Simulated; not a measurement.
Starting geometry of a relaxation of a model of amorphous Nb$_{20}$O$_{50}$, as a machine-learned potential (CHGNet) left it. It is a model cell: composition and starting density were chosen by hand, and all elements were melted together.

```yaml
crystal:
  lattice:
    - [9.89851, 0.00000, 0.00000]
    - [0.00000, 9.89851, 0.00000]
    - [0.00000, 0.00000, 9.89851]
  atoms:
    - { symbol: Nb, position: [0.17615, 0.39498, 0.49351] }
    - { symbol: Nb, position: [0.74203, 0.05976, 0.91829] }
    - { symbol: Nb, position: [0.65871, 0.74589, 0.39107] }
    - { symbol: Nb, position: [0.82346, 0.42285, 0.87363] }
    - { symbol: Nb, position: [0.33731, 0.70119, 0.42757] }
    - { symbol: Nb, position: [0.40706, 0.29742, 0.20135] }
    - { symbol: Nb, position: [0.96957, 0.82772, 0.83213] }
    - { symbol: Nb, position: [0.17496, 0.00087, 0.24820] }
    - { symbol: Nb, position: [0.35485, 0.82188, 0.95463] }
    - { symbol: Nb, position: [0.95776, 0.16113, 0.67280] }
    - { symbol: Nb, position: [0.02901, 0.76523, 0.45958] }
    - { symbol: Nb, position: [0.54029, 0.61400, 0.09417] }
    - { symbol: Nb, position: [0.28526, 0.99656, 0.61518] }
    - { symbol: Nb, position: [0.86754, 0.65989, 0.07641] }
    - { symbol: Nb, position: [0.61894, 0.17225, 0.48219] }
    - { symbol: Nb, position: [0.84746, 0.05216, 0.26910] }
    - { symbol: Nb, position: [0.59117, 0.88217, 0.69804] }
    - { symbol: Nb, position: [0.55640, 0.51943, 0.65184] }
    - { symbol: Nb, position: [0.30811, 0.31426, 0.84461] }
    - { symbol: Nb, position: [0.10401, 0.44442, 0.14220] }
    - { symbol: O, position: [0.21452, 0.39497, 0.68229] }
    - { symbol: O, position: [0.38430, 0.88678, 0.76763] }
    - { symbol: O, position: [0.96020, 0.32339, 0.77962] }
    - { symbol: O, position: [0.73049, 0.26021, 0.90051] }
    - { symbol: O, position: [0.30811, 0.14803, 0.75919] }
    - { symbol: O, position: [0.26043, 0.16663, 0.20484] }
    - { symbol: O, position: [0.36695, 0.63213, 0.99080] }
    - { symbol: O, position: [0.57890, 0.04634, 0.82689] }
    - { symbol: O, position: [0.71295, 0.92897, 0.31952] }
    - { symbol: O, position: [0.13799, 0.59059, 0.45540] }
    - { symbol: O, position: [0.09924, 0.02046, 0.66362] }
    - { symbol: O, position: [0.32147, 0.32138, 0.41306] }
    - { symbol: O, position: [0.41880, 0.26622, 0.01455] }
    - { symbol: O, position: [0.01671, 0.06895, 0.16222] }
    - { symbol: O, position: [0.23341, 0.80792, 0.57033] }
    - { symbol: O, position: [0.19347, 0.79910, 0.31808] }
    - { symbol: O, position: [0.28991, 0.46399, 0.19515] }
    - { symbol: O, position: [0.89513, 0.84182, 0.03501] }
    - { symbol: O, position: [0.97576, 0.77637, 0.64402] }
    - { symbol: O, position: [0.47552, 0.70039, 0.27625] }
    - { symbol: O, position: [0.92320, 0.63704, 0.87916] }
    - { symbol: O, position: [0.71207, 0.68518, 0.19775] }
    - { symbol: O, position: [0.48464, 0.80988, 0.49787] }
    - { symbol: O, position: [0.27290, 0.92148, 0.09834] }
    - { symbol: O, position: [0.78115, 0.12816, 0.61856] }
    - { symbol: O, position: [0.05766, 0.36705, 0.30197] }
    - { symbol: O, position: [0.50462, 0.04583, 0.57928] }
    - { symbol: O, position: [0.73915, 0.49083, 0.71529] }
    - { symbol: O, position: [0.38367, 0.55117, 0.53570] }
    - { symbol: O, position: [0.93134, 0.04559, 0.85179] }
    - { symbol: O, position: [0.26550, 0.03911, 0.43259] }
    - { symbol: O, position: [0.04583, 0.24942, 0.52961] }
    - { symbol: O, position: [0.53126, 0.18836, 0.31074] }
    - { symbol: O, position: [0.87190, 0.69813, 0.39156] }
    - { symbol: O, position: [0.54908, 0.69186, 0.73738] }
    - { symbol: O, position: [0.64287, 0.57962, 0.47782] }
    - { symbol: O, position: [0.45969, 0.42430, 0.79178] }
    - { symbol: O, position: [0.53064, 0.82640, 0.01935] }
    - { symbol: O, position: [0.90736, 0.44357, 0.05436] }
    - { symbol: O, position: [0.99721, 0.95039, 0.38119] }
    - { symbol: O, position: [0.57445, 0.32884, 0.56054] }
    - { symbol: O, position: [0.69172, 0.57013, 0.97655] }
    - { symbol: O, position: [0.79535, 0.19933, 0.36927] }
    - { symbol: O, position: [0.75132, 0.87268, 0.81933] }
    - { symbol: O, position: [0.54907, 0.44634, 0.17694] }
    - { symbol: O, position: [0.16664, 0.35588, 0.97124] }
    - { symbol: O, position: [0.73872, 0.07526, 0.10492] }
    - { symbol: O, position: [0.71944, 0.84511, 0.56038] }
    - { symbol: O, position: [0.14583, 0.82158, 0.88182] }
    - { symbol: O, position: [0.04416, 0.63132, 0.15701] }
```

All values below come from PBE, scalar-relativistic without spin-orbit coupling (plane waves to 420 eV, PAW). Sampling: the zone centre alone; Fermi-Dirac width 0.02 eV; no spin polarisation. The cell may change its volume and shape.

Bonds are counted up to Nb-Nb 3.12 Å, Nb-O 2.58 Å, O-O 1.58 Å. Two cations that share two anions don't count as bonded, nor two that share one unless they lie closer than Nb-Nb 3.04 Å.

**Question.** What does the relaxation do?

**Answer.** The energy falls by 17 meV/atom in 28 steps, and the largest force component goes from 0.81 to 0.018 eV/Å. The calculation finished and met its thresholds. The volume changes by +2.7 %, to 995.8 Å³ (the energy change holds a step of up to some meV/atom where a fresh plane-wave basis is taken at the new cell). Stress components of up to 0.1 GPa stay. Mean coordination at one set of cut-offs (metal atoms count anions alone where O, N, F or Cl are present): Nb 5.70 to 5.70, O 2.28 to 2.28.

**Question.** How do the atoms move (Å, apart from the cell's own change and a common shift)?

**Answer.** 
```tsv
atom	dx	dy	dz
O63	-0.08	-0.43	0.02
O23	-0.07	-0.24	0.30
O29	0.19	-0.25	-0.20
Nb2	-0.08	0.15	-0.30
Nb16	-0.03	-0.24	-0.24
O45	-0.01	0.06	0.32
O52	-0.21	0.22	0.10
O24	-0.27	0.09	0.11
O67	0.06	-0.10	-0.25
Nb4	-0.22	-0.13	0.11
O31	0.16	0.22	-0.03
O37	-0.15	-0.20	-0.07
O49	0.23	0.11	-0.03
O39	0.10	0.23	0.00
O46	-0.09	0.21	0.08
O25	0.05	0.20	-0.13
Nb1	-0.20	0.12	-0.01
O32	-0.19	0.06	0.09
O56	0.22	0.05	0.02
O21	-0.13	0.16	0.01
O38	0.06	-0.08	0.18
O48	0.02	-0.20	0.01
O65	-0.19	-0.02	-0.02
O42	0.02	-0.19	0.02
O30	0.14	0.11	0.06
Nb19	-0.04	0.14	-0.13
Nb5	0.05	0.13	0.12
O35	0.12	0.13	0.04
O50	-0.02	-0.17	-0.05
Nb6	-0.14	-0.09	-0.07
O55	0.16	-0.03	-0.05
O41	-0.08	0.13	-0.03
O54	0.14	0.05	0.02
O27	0.02	0.02	0.15
O57	-0.06	0.12	-0.05
Nb13	0.10	0.09	0.02
Nb12	-0.01	-0.07	0.11
Nb20	-0.12	0.00	-0.03
O58	-0.05	-0.10	-0.05
O28	-0.10	-0.05	0.02
O66	0.00	0.07	-0.08
Nb17	0.05	-0.08	0.03
O69	0.01	-0.10	0.00
O61	0.08	0.02	-0.06
O60	0.04	-0.06	-0.07
O40	0.07	0.01	0.07
O70	-0.01	-0.06	-0.08
O36	0.09	0.00	-0.01
O51	0.05	-0.07	-0.01
Nb10	0.02	0.07	0.04
O26	0.01	-0.06	0.06
O53	-0.05	0.05	0.04
Nb3	0.05	-0.05	0.03
Nb11	0.04	0.06	-0.03
O33	-0.06	-0.01	-0.05
O43	0.07	0.01	0.03
Nb7	0.03	0.01	0.07
O62	-0.03	-0.07	0.00
O47	0.06	0.02	-0.03
O22	0.04	0.05	0.02
O34	0.07	0.00	0.01
Nb9	0.02	-0.06	0.00
O68	-0.01	0.04	-0.04
Nb14	0.00	0.00	-0.06
O59	0.02	0.01	-0.04
O64	-0.01	0.04	-0.01
Nb8	0.03	-0.01	0.02
Nb18	0.03	-0.02	-0.01
Nb15	-0.03	-0.01	-0.01
O44	0.02	0.00	-0.01
```
